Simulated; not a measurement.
Input and output of a self-consistent single point for CdSe (P6_3mc, 8 atoms in the cell) (unnamed code).

Computed with RPBE, default PAW files made with PBE (plane waves; the unnamed code).

```yaml
crystal:
  lattice:
    - [4.42816, 0.00000, 0.00000]
    - [-2.21408, 3.83490, 0.00000]
    - [0.00000, 0.00000, 14.49665]
  atoms:
    - { symbol: Cd, position: [0.00000, 0.00000, 0.00000] }
    - { symbol: Cd, position: [0.00000, 0.00000, 0.50000] }
    - { symbol: Cd, position: [0.66667, 0.33333, 0.75018] }
    - { symbol: Cd, position: [0.33333, 0.66667, 0.25018] }
    - { symbol: Se, position: [0.00000, 0.00000, 0.81216] }
    - { symbol: Se, position: [0.00000, 0.00000, 0.31216] }
    - { symbol: Se, position: [0.66667, 0.33333, 0.56329] }
    - { symbol: Se, position: [0.33333, 0.66667, 0.06329] }
```

Reference input (self-consistent single point, DFT, LDA (PW92), plane waves, default PAW files made with PBE): kpoints.mp_grid.grid = 8 8 2; hamiltonian.xc = lda; hamiltonian.pseudopotentials = {kind: paw} (the program's default PAW files); scf.occupations.method = fermi_dirac; scf.occupations.width = 0.136 eV. This run's input differs from it in these lines:

Unnamed-code input:
```diff
@@ -18,3 +18,3 @@
 hamiltonian:
-  xc: lda
+  xc: rpbe
   pseudopotentials:
```

Output (repeated stretches shortened):

```
SCF iter   1: F=—  HF=-54956.619919 eV  |F-HF|=—  |Δ(HF+E_count)|=         —  Δρ=2.63e-3  dr2=1.31e-2  ethr=1.77e-3  ⟨swp⟩=5.8  Hψ=6210  notcnv=0  defer=20
all-band conjugate gradients solve this SCF's bands
preconditioner: auto → Resta (q_TF=auto, 2.495 Å⁻¹)
SCF iter   2: F=—  HF=-54956.619554 eV  |F-HF|=—  |Δ(HF+E_count)|=   3.64e-4  Δρ=9.15e-4  dr2=1.47e-3  ethr=9.11e-6  ⟨swp⟩=2.7  Hψ=3588  notcnv=0  defer=20
   [... lines left out ...]
SCF iter   4: F=—  HF=-54956.620209 eV  |F-HF|=—  |Δ(HF+E_count)|=   2.31e-4  Δρ=7.82e-5  dr2=1.85e-5  ethr=2.84e-7  ⟨swp⟩=2.0  Hψ=2356  notcnv=0  defer=20
SCF iter   5: F=—  HF=-54956.620302 eV  |F-HF|=—  |Δ(HF+E_count)|=   9.33e-5  Δρ=4.26e-5  dr2=6.29e-6  ethr=1.28e-8  ⟨swp⟩=2.0  Hψ=2756  notcnv=0  defer=20
SCF iter   6: F=—  HF=-54956.620316 eV  |F-HF|=—  |Δ(HF+E_count)|=   1.42e-5  Δρ=1.53e-5  dr2=1.02e-6  ethr=4.37e-9  ⟨swp⟩=2.0  Hψ=2756  notcnv=0  defer=20
SCF iter   7: F=-54956.620322 eV  HF=-54956.620322 eV  |F-HF|=3.57e-7  |Δ(HF+E_count)|=   5.25e-6  Δρ=3.73e-6  dr2=4.69e-8  ethr=6.94e-11  ⟨swp⟩=7.8  Hψ=8863  notcnv=0
SCF 1 converged in 7 iterations: F = -54956.620322 eV  dr2 = 4.69e-8
Free energy (F): -54956.620322 eV
Internal energy: -54956.613694 eV  (E = F + TS)
E sigma→0 (E₀):  -54956.617008 eV
Entropy (-TS):   -0.006628 eV (-0.829 meV/atom)
Fermi energy:    6.916815 eV
--- Forces (eV/Å), atoms counted from 1 ---
  atom   1  Cd     0.00000000    -0.00000000     0.00387057
  atom   2  Cd    -0.00000000     0.00000000     0.00387057
  atom   3  Cd     0.00000000     0.00000000     0.00632341
  atom   4  Cd    -0.00000000    -0.00000000     0.00632341
  atom   5  Se    -0.00000000    -0.00000000     0.06652710
  atom   6  Se     0.00000000     0.00000000     0.06652710
  atom   7  Se     0.00000000     0.00000000    -0.07671644
  atom   8  Se    -0.00000000    -0.00000000    -0.07671644
--- Stress (GPa, compression-positive) ---
        0.374894      -0.000000      -0.000000
       -0.000000       0.374894      -0.000000
       -0.000000      -0.000000       0.294461
  P = ⅓ Tr σ = 0.3481 GPa (3.481 kbar)
  The stress holds the Pulay correction. Without it, at fixed plane waves, as pw.x and ABINIT print it: P = 0.3158 GPa
```

The run converged in 7 iterations. Against the reference run the pressure goes from -5.42 to 0.35 GPa and the largest force moves little (0.076 to 0.077 eV/Å).

The starting cell was generated: these elements placed on a structure prototype, without a prior relaxation; it need not be a known phase or ordering of this composition. Its lattice was rescaled by a random factor within 2.5 % of one. The unnamed code's pressure includes its estimate of the finite-basis (Pulay) stress.
